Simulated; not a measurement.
**TiSi, pressure series**

The reference is TiSi (space group Pnma, No. 62; a cell from a computed database, its experimental status unchecked).

```cif
data_Si4Ti4
_chemical_formula_sum 'Ti4 Si4'
_space_group_name_H-M_alt 'P 1'
_space_group_IT_number 1
_cell_length_a 6.50775
_cell_length_b 3.63258
_cell_length_c 4.99109
_cell_angle_alpha 90.000
_cell_angle_beta 90.000
_cell_angle_gamma 90.000
loop_
_space_group_symop_operation_xyz
  'x, y, z'
loop_
_atom_site_label
_atom_site_type_symbol
_atom_site_fract_x
_atom_site_fract_y
_atom_site_fract_z
_atom_site_occupancy
Ti1 Ti 0.67585 0.25000 0.37169 1
Ti2 Ti 0.32415 0.75000 0.62831 1
Ti3 Ti 0.82415 0.75000 0.87169 1
Ti4 Ti 0.17585 0.25000 0.12831 1
Si1 Si 0.54402 0.25000 0.85531 1
Si2 Si 0.45598 0.75000 0.14469 1
Si3 Si 0.95598 0.75000 0.35531 1
Si4 Si 0.04402 0.25000 0.64469 1
```

Cell and atoms are relaxed at each pressure.

All numbers come from r2SCAN (plane waves to 500 eV, PAW, scalar-relativistic without spin-orbit coupling), earlier PAW set.

```
case                 density  shortest interatomic distance
----------------  ----------  -----------------------------
base              4.28 g/cm³                        2.390 Å
pressure −2 GPa   4.22 g/cm³                        2.399 Å
pressure −1 GPa   4.25 g/cm³                        2.394 Å
pressure 0.3 GPa  4.28 g/cm³                        2.389 Å
pressure 0.7 GPa  4.30 g/cm³                        2.387 Å
pressure 1.5 GPa  (withheld)                     (withheld)
pressure 3 GPa    4.36 g/cm³                        2.378 Å
pressure 5 GPa    4.41 g/cm³                        2.370 Å
pressure 7.5 GPa  4.47 g/cm³                        2.360 Å
pressure 10 GPa   4.53 g/cm³                        2.351 Å
```

Some entries are withheld; estimate them.


- pressure 1.5 GPa, density: 4.32 g/cm³
- pressure 1.5 GPa, shortest interatomic distance: 2.384 Å

Load acts through the strain it causes; cell and atoms are relaxed under it. Stability against distortions was not tested. No other phases were tried under pressure. The final runs are not spin-polarised.

The program is a quantum-chemistry and plane-wave code.
